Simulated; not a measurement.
Start of a relaxation of hcp Mg (0 0 1) on zinc-blende ZnS (1 1 1) (film strained to the substrate, started from cuts of the bulks and a machine-learned relaxation; slabs S15Zn15 and Mg16, which can lie off the formulas), prepared with a machine-learned potential:

```
CELL_PARAMETERS angstrom
      6.66700     0.00000     0.00166
     -3.33350     5.77379     0.00054
      1.67322    -1.27688    25.88359
ATOMIC_POSITIONS crystal
  S  0.32762 0.29938 0.07949
  S  0.65124 0.96251 0.07848
  S  0.99082 0.62625 0.07950
  S  0.30548 0.98998 0.20174
  S  0.63927 0.65750 0.20177
  S  0.97178 0.32248 0.20177
  S  0.28823 0.68382 0.32389
  S  0.62163 0.35048 0.32401
  S  0.95526 0.01703 0.32395
  S  0.27187 0.37924 0.44557
  S  0.60552 0.04234 0.44553
  S  0.93558 0.70898 0.44587
  S  0.25397 0.06995 0.56486
  S  0.58086 0.73222 0.57014
  S  0.91879 0.39769 0.56718
  Zn 0.66813 0.29098 0.04340
  Zn 0.99550 0.95573 0.04765
  Zn 0.33262 0.61849 0.04267
  Zn 0.64283 0.98329 0.17123
  Zn 0.97634 0.64930 0.17169
  Zn 0.31038 0.31736 0.17169
  Zn 0.62598 0.67727 0.29400
  Zn 0.95904 0.34369 0.29401
  Zn 0.29278 0.01060 0.29391
  Zn 0.60801 0.36918 0.41473
  Zn 0.94380 0.03683 0.41467
  Zn 0.27516 0.70484 0.41459
  Zn 0.58966 0.06054 0.53542
  Zn 0.92366 0.72850 0.53618
  Zn 0.25599 0.39430 0.53520
  Mg 0.28376 0.70138 0.65527
  Mg 0.75327 0.71028 0.66116
  Mg 0.26348 0.17524 0.66082
  Mg 0.79407 0.24352 0.66055
  Mg 0.58977 0.89673 0.75511
  Mg 0.08595 0.88122 0.75594
  Mg 0.59010 0.39314 0.75627
  Mg 0.09371 0.39343 0.75568
  Mg 0.24807 0.74316 0.85203
  Mg 0.73695 0.74522 0.85158
  Mg 0.24373 0.24861 0.85087
  Mg 0.73954 0.24289 0.85277
  Mg 0.56449 0.93374 0.95184
  Mg 0.06399 0.93204 0.94294
  Mg 0.55569 0.43838 0.94826
  Mg 0.05145 0.42748 0.94821
```

Calculation: PBE (plane waves to 420 eV, PAW). No spin–orbit coupling; the runs are not spin-polarised. Its k-point mesh 5×5×1, Fermi–Dirac width 0.05 eV.

Held fixed: cell quantities a, b, gamma; free forces relaxed under 0.04 eV/Å.

Question: What does it relax into, and how much energy is released?

Answer: The energy falls by 0.227 eV, and the end has space group P1.

```
CELL_PARAMETERS angstrom
      6.66664    -0.00042     0.06873
     -3.33369     5.77356     0.03679
      1.93360    -0.96406    25.82215
ATOMIC_POSITIONS crystal
  S  0.35527 0.31206 0.07896
  S  0.68240 0.97561 0.07871
  S  0.01818 0.64091 0.07872
  S  0.31802 0.99123 0.20076
  S  0.65350 0.65933 0.20085
  S  0.98576 0.32372 0.20066
  S  0.28569 0.67231 0.32250
  S  0.61993 0.33906 0.32255
  S  0.95304 0.00583 0.32269
  S  0.25462 0.35393 0.44404
  S  0.58620 0.01818 0.44429
  S  0.91927 0.68658 0.44486
  S  0.22183 0.03432 0.56823
  S  0.54950 0.69871 0.57122
  S  0.88805 0.36547 0.56702
  Zn 0.69574 0.30433 0.04190
  Zn 0.02820 0.97474 0.04722
  Zn 0.36025 0.63639 0.04214
  Zn 0.65921 0.98792 0.16967
  Zn 0.99401 0.65286 0.16955
  Zn 0.32946 0.32300 0.16992
  Zn 0.62824 0.66918 0.29145
  Zn 0.96138 0.33517 0.29124
  Zn 0.29469 0.00238 0.29132
  Zn 0.59558 0.34889 0.41326
  Zn 0.92895 0.01672 0.41333
  Zn 0.26117 0.68280 0.41316
  Zn 0.56447 0.02988 0.53476
  Zn 0.89520 0.69596 0.53515
  Zn 0.23044 0.36143 0.53437
  Mg 0.29773 0.73103 0.65956
  Mg 0.77111 0.73186 0.66099
  Mg 0.27703 0.21050 0.66148
  Mg 0.79761 0.25329 0.66178
  Mg 0.59912 0.92170 0.75541
  Mg 0.09017 0.90257 0.75700
  Mg 0.59270 0.41293 0.75538
  Mg 0.10108 0.41391 0.75510
  Mg 0.24015 0.75736 0.85306
  Mg 0.73135 0.75732 0.85310
  Mg 0.23987 0.26514 0.85283
  Mg 0.73694 0.26037 0.85483
  Mg 0.54882 0.94107 0.95554
  Mg 0.04811 0.93984 0.94237
  Mg 0.53496 0.44091 0.95592
  Mg 0.05087 0.44850 0.95521
```
